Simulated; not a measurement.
The reference is TiPbO3 in the cubic perovskite structure (space group Pm-3m, No. 221; a = 3.9350 Å).

Perturbation: a hydrostatic pressure of 18 GPa.

Levels (PAW): r2SCAN (500 eV, no spin-orbit coupling); HSE06 (420 eV, no spin-orbit coupling).

The geometry is relaxed with r2SCAN.

- r2SCAN lowest conduction level above the VBM at special points: X 1.79 eV; Γ 1.79 eV; M 3.72 eV

Problem. What does HSE06 give at this geometry for the lowest conduction level above the VBM at special points?

Solution. The lowest conduction level above the VBM at special points goes from X 1.79 eV; Γ 1.79 eV; M 3.72 eV to X 2.59 eV; Γ 2.59 eV; M 4.74 eV.

The other levels were not relaxed again; they use the same geometry. The hybrid gap comes from the SCF mesh plus the semilocal run's edge points and a few special points and is an upper bound. Relaxations can't break the symmetry they start with, and stability was not tested. The cell may lie outside the range where this phase exists. No spin polarisation for TiPbO3.
